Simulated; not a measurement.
Base system: CuI in the zinc blende structure (space group F-43m, No. 216).

```yaml
crystal:
  lattice:
    - [0.00000, 3.03967, 3.03967]
    - [3.03967, 0.00000, 3.03967]
    - [3.03967, 3.03967, 0.00000]
  atoms:
    - { symbol: Cu, position: [0.00000, 0.00000, 0.00000] }
    - { symbol: I, position: [0.25000, 0.25000, 0.25000] }
```

Cartesian axes are those of the cell as printed.

Calculations: PBE, PAW, 420 eV (no spin-orbit coupling).

Base values:

- Band gap = 1.10 eV

Perturbation: tensor shear ε_xy = +1.43 % (engineering shear γ = 0.0286); the atoms relax in the strained cell.

### Question
What happens to the stress?

### Answer
The stress (xx, yy, zz, yz, xz, xy; compression positive) is (-0.01, -0.01, -0.01, 0.00, 0.00, -0.62) GPa.

### Question
How does this affect the band gap?

### Answer
The band gap shrinks by 0.02 eV (1.10 eV → 1.08 eV).

### Question
Estimate the effect on the energy relative to the base.

### Answer
The energy goes up by 1.6 meV/atom.

### Question
What does the calculation give for the largest internal atomic displacement after the change?

### Answer
The largest internal atomic displacement amounts to 0.019 Å.

Spin-orbit coupling, missing from the scalar runs, can matter with I. No phonon test of stability was made. The final runs are not spin-polarised.
